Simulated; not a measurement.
Most stable of the computed structures of the (111) surface of silicon (Si plane on top) against the chemical potentials. Δμ(H) counts from half an H2 molecule at 0 K. Candidates: ideal Si-terminated 1x1; H on every top atom; full Si adlayer on top sites; 2x2 Si adatom at T4; 2x2 Si vacancy; 2x2 cell from a buckled start; 2x2 Si adatom at H3; (√3x√3)R30° Si adatom at T4; 2x1 π-bonded chains, buckling started one way; 2x1 π-bonded chains, buckling started the other way; (√3x√3)R30° Si adatom at H3; 2x2 Si adatom at T1; Si trimer, 2x2. Reservoirs: Si: silicon. These are constructed structures in small cells; real faces may alloy, dewet or reconstruct in larger ones, and not all known structures of the face are among them. Slabs of about 13 Å, Fermi-Dirac smearing of 0.025 eV. Bottom of the slabs: H caps. Relaxed from the named starts with such symmetry as they have, on meshes of like density; energies extrapolated to zero smearing; no spin-orbit coupling, no U. The ideal 1x1, full-adlayer, vacancy and both √3 cells were run with spin polarisation, the others without; the √3 cell with the adatom at T4 ended with a moment of 0.44 μB.

Computed with PBE (plane waves to 420 eV, PAW).

```csv
Δμ(H) (eV),lowest structure
-2.0,(√3x√3)R30° Si adatom at T4
-1.5,(√3x√3)R30° Si adatom at T4
-1.0,___
-0.5,___
0.0,___
```

Task: Some entries are withheld; supply them.

Result: 
- -1.0, lowest structure: (√3x√3)R30° Si adatom at T4
- -0.5, lowest structure: H on every top atom
- 0.0, lowest structure: H on every top atom
